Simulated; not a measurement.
The reference is WSe$_{2}$ in the 2H-MoS2 type structure (space group P6_3/mmc, No. 194; a = 3.231 Å, c = 12.411 Å; layered, stacked along the Cartesian z axis).

Now apply this change: a free-standing slab of 1 layer (3 atoms, 3 a layer) is cut normal to the stacking axis, with 15 Å of vacuum and the in-plane cell relaxed.

Levels (PAW): PBEsol-D3(BJ) (420 eV, no SOC); r2SCAN (500 eV, no spin-orbit coupling); HSE06 (420 eV, scalar-relativistic without spin-orbit coupling).

One geometry, relaxed with PBEsol-D3(BJ), under each level:

Notes on the quantities. hole mass: in plane.

| level | band gap | lowest conduction level above the VBM at special points | hole mass |
|---|---|---|---|
| PBEsol-D3(BJ) | 1.64 eV | K 1.81 eV; M 2.65 eV; Γ 3.15 eV | 0.45 mₑ (at K) |
| r2SCAN | 1.80 eV | K 1.94 eV; M 2.80 eV; Γ 3.30 eV | 0.44 mₑ (at K) |
| HSE06 | 2.17 eV | K 2.32 eV; M 3.30 eV; Γ 3.82 eV | – |

Single points use the geometry relaxed with PBEsol-D3(BJ). HSE06 was sampled on its mesh, a few special points and the semilocal edge points, so its gap is an upper bound. Spin-orbit coupling, missing from the scalar runs, can matter with W. Masses are band curvatures over ±0.01 Å⁻¹ around the edge. No phonon test of stability was made. Labels are those of the standard path for the cell's own space group.
